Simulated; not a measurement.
The program is run on LiNbO2 (P6_3/mmc, 8 atoms in the cell), and the run fails. The aim is a self-consistent single point with DFT, LDA (PW92), plane waves, default PAW files made with PBE.

Cell that was meant: a = 2.9210 Å, b = 2.9210 Å, c = 10.4590 Å, α = 90.00°, β = 90.00°, γ = 120.00°.

Part of the input:

```yaml
    - [-1.46050000, 2.52966000, 0.00000000]
    - [0.00000000, 0.00000000, 10.45900000]
  atoms:
    - { symbol: li, position_ang: [0.00000000, 0.00000000, 0.00000000] }
    - { symbol: Li, position_ang: [0.00000000, 0.00000000, 5.22950000] }
    - { symbol: Nb, position_ang: [-0.00000146, 1.68644084, 7.84425000] }
    - { symbol: Nb, position_ang: [1.46050146, 0.84321916, 2.61475000] }
```

The program printed (abridged):

```
Error: YAML parse error: error: line 8 column 17: `li` is not an element symbol (H … Og, case-exact)
  --> <input>:8:17
   |
 6 |     - [0.00000000, 0.00000000, 10.45900000]
 7 |   atoms:
 8 |     - { symbol: li, position_ang: [0.00000000, 0.00000000, 0.00000000] }
   |                 ^ `li` is not an element symbol (H … Og, case-exact)
 9 |     - { symbol: Li, position_ang: [0.00000000, 0.00000000, 5.22950000] }
10 |     - { symbol: Nb, position_ang: [-0.00000146, 1.68644084, 7.84425000] }
   |
```

Problem. From the messages shown, name the fault and mend the input.

Solution. The fault is a mistyped element symbol. The symbol names no element. To fix it, correct the symbol. The program stopped before any SCF iteration.

The sound input it was made from differs as follows (other fixes are possible):
```diff
-    - { symbol: li, position_ang: [0.00000000, 0.00000000, 0.00000000] }
+    - { symbol: Li, position_ang: [0.00000000, 0.00000000, 0.00000000] }
```

With that input, the run converged in 6 iterations: free energy E − TS (on the zero of these files) -11519.6799 eV; top of the valence band (on the code's own zero) 13.44 eV; gap on the k-point mesh 1.61 eV; pressure -5.72 GPa; largest force (vector length) 0.719 eV/Å (DFT, LDA (PW92), plane waves, default PAW files made with PBE).

On the sound input: the starting cell comes from a database of published, mostly measured structures (it also holds non-ambient and calculated ones), without a prior relaxation at this level. With a pressure of about -6 GPa the cell is away from its equilibrium volume at this level. The program's pressure includes its estimate of the finite-basis (Pulay) stress. Without the estimate this run gives -6.54 GPa.
